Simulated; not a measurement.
The reference is C in the diamond structure (space group Fd-3m, No. 227; a = 3.572 Å). Axes: x, y, z lie along the cube axes.

Calculations: DFT with PBE, PAW potentials and a 420 eV plane-wave cutoff, without spin-orbit coupling.

For the base:

| Quantity | Value |
|---|---|
| Band gap | 4.13 eV |
| Shortest interatomic distance | 1.547 Å |

The change: uniaxial strain ε_zz = +1.00 %, all other strain components held at zero; the atoms relax in the strained cell.

Task: What does the calculation give for the stress after the change?

Result: The stress (xx, yy, zz, yz, xz, xy; compression positive) is (-1.15, -1.15, -10.37, 0.00, 0.00, 0.00) GPa.

Task: Estimate the effect on the band gap.

Result: The band gap drops by 0.15 eV (4.13 eV → 3.98 eV).

Task: What does the calculation give for the shortest interatomic distance after the change?

Result: The shortest interatomic distance grows by 0.005 Å to 1.552 Å.

No phonon test of stability was made.
